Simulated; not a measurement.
Reference: Lu (P6_3/mmc), PBEsol, rigid bands (plane waves, PAW, scalar-relativistic); geometry: cell and atoms relaxed with PBEsol.

Lu has the hexagonal space group P6₃/mmc (No. 194), the hcp (Mg type) structure, Pearson symbol hP2. Conventional cell: a = b = 3.4437 Å, c = 5.3474 Å, α = β = 90.00°, γ = 120.00°. Lu on 2c is coordinated by 12 Lu at 3.332–3.444 Å (anticuboctahedral). (Neighbours: up to the widest gap in distance over summed covalent radii, below 1.35, at either atom.)

| Property | Result |
|---|---|
| density of states at the Fermi level per atom | 1.54 states/eV |
| Drude plasma energy | 4.3 eV |
| root-mean-square Fermi velocity | 3.6 ×10⁵ m/s |

Question: Swap Lu for Os, keeping the structure type. How do these values move?

Answer: Os (P6_3/mmc): volume per atom 27.5 to 13.9 Å³; density of states at the Fermi level per atom falls (1.54 states/eV to 0.59 states/eV); Drude plasma energy rises (4.3 eV to 8.6 eV); root-mean-square Fermi velocity rises (3.6 ×10⁵ m/s to 8.2 ×10⁵ m/s).

Question: Replace Lu by Zn on the same sites and relax. What happens?

Answer: Zn (P6_3/mmc): volume per atom 27.5 to 14.5 Å³; density of states at the Fermi level per atom falls (1.54 states/eV to 0.20 states/eV); Drude plasma energy rises (4.3 eV to 9.2 eV); root-mean-square Fermi velocity rises (3.6 ×10⁵ m/s to 15.2 ×10⁵ m/s).

Question: Replace Lu by Cd on the same sites and relax. What happens?

Answer: Cd (P6_3/mmc): volume per atom 27.5 to 21.2 Å³; density of states at the Fermi level per atom falls (1.54 states/eV to 0.23 states/eV); Drude plasma energy rises (4.3 eV to 8.1 eV); root-mean-square Fermi velocity rises (3.6 ×10⁵ m/s to 15.3 ×10⁵ m/s).

Moves up to 12 % count as about the same. Metals at this level; values at 300 K, both spins, means over directions. As a rough test of the mesh, the Fermi surface's area from every second k point differs by up to 8 %. Spin-orbit coupling is left out.

The missing spin-orbit coupling matters most for Lu (P6_3/mmc), Os (P6_3/mmc).
